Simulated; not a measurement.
## Response to strain in Mg2Si

Consider Mg2Si (space group Fm-3m, No. 225; a = 6.364 Å). Axes: x, y, z lie along the cube axes.

Strains are applied to the cell and any free atomic positions relax; under biaxial strain the out-of-plane vector relaxes too; under stress the whole cell relaxes.

Method: PBE (plane waves to 420 eV, PAW, spin-orbit coupling left out), earlier PAW set.

Notes on the quantities. energy relative to the base: free energy F; pressure: mean of the normal stresses, compression positive.

| change | energy relative to the base | pressure | gap character |
|---|---|---|---|
| base | 0 meV/atom | 0.0 GPa | indirect, Γ → X |
| biaxial strain −3.83 %, plane normal [001], relaxed out of plane | +27 meV/atom | 3.8 GPa | – |
| biaxial strain +2.41 %, plane normal [001], relaxed out of plane | +9.6 meV/atom | -1.9 GPa | – |
| biaxial strain −1.08 %, plane normal [111], relaxed out of plane | +2.0 meV/atom | (withheld) | indirect, Γ → F |
| isotropic strain −0.74 % | +1.8 meV/atom | 1.25 GPa | indirect, Γ → X |
| isotropic strain +3.99 % | +46 meV/atom | (withheld) | indirect, Γ → X |
| isotropic strain +5.93 % | +96 meV/atom | -6.54 GPa | indirect, Γ → X |
| uniaxial strain ε_xx = +2.38 % | +4.3 meV/atom | -1.21 GPa | indirect, Γ → X |
| uniaxial stress, 5 GPa tension along x | +17 meV/atom | – | indirect, Γ → X |
| tensor shear ε_xy = +0.32 % | +0.1 meV/atom | 0.00 GPa | indirect, Γ → X |

Task: What belongs in the blanks?

Result: 
- biaxial strain −1.08 %, plane normal [111], relaxed out of plane, pressure: 0.95 GPa
- isotropic strain +3.99 %, pressure: -4.99 GPa

A case with no gap was solved on a k-mesh chosen for an insulator, which is coarse for it. Stability under load was not tested beyond the relaxation. The final runs are not spin-polarised. Labels are those of the standard path for the cell's own space group.

The program is an electronic-structure code.
